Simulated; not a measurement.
CaAlSiH, pressure series

Base system: CaAlSiH (space group P3m1, No. 156; a = 4.143 Å, c = 4.700 Å; a cell from a computed database, its experimental status unchecked).

Cell and atoms are relaxed at each pressure.

Level of theory: Kohn–Sham DFT with the PBE functional, run with PAW and 420 eV plane waves, no SOC.

```tsv
pressure (GPa)	volume per atom (Å³/atom)
-2	18.267
-1	17.843
0	17.464
0.3	17.358
0.7	17.219
1.5	16.945
3	?
5	15.907
```

Problem. Fit the third-order Birch–Murnaghan form P(V) = (3B₀/2)[(V₀/V)^(7/3) − (V₀/V)^(5/3)]·[1 + (3/4)(B₀′ − 4)((V₀/V)^(2/3) − 1)] (squares taken in P) to the rows shown and predict the withheld row.

Solution. Least squares on the printed values gives V₀ = 17.466 Å³/atom, B₀ = 47.5 GPa, B₀′ = 2.6; this predicts 16.473 Å³/atom, and the run gives 16.477 Å³/atom, 0.004 higher.

Load acts through the strain it causes; cell and atoms are relaxed under it. Stability against distortions was not tested. Competing high-pressure phases were not computed.
